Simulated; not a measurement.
Take CsPbCl3 in the cubic perovskite structure (space group Pm-3m, No. 221; a = 5.736 Å) as the base. Axes: x, y, z lie along the cube axes.

The values are results of PBE, spin-orbit coupling left out, not measurements.

Base values:

- Band gap = 2.21 eV

Now apply this change: tensor shear ε_xy = +0.33 % (engineering shear γ = 0.0066), atoms relaxed at fixed cell.

Estimate the effect on the energy relative to the base.

The energy stays essentially unchanged.

Estimate the effect on the stress.

The stress (xx, yy, zz, yz, xz, xy; compression positive) is (0.00, 0.00, 0.00, 0.00, 0.00, -0.03) GPa.

Estimate the effect on the band gap.

The band gap shrinks by 0.01 eV (2.21 eV → 2.20 eV).

With Pb present, leaving out spin-orbit coupling can change the band edges. The cells carry an imposed strain or load. Whether these cells are dynamically stable was not tested. Many cubic perovskites are stable only at high temperature; tilts and polar distortions were not tested. This is not the structure that CsPbCl3 has at room temperature and ambient pressure.
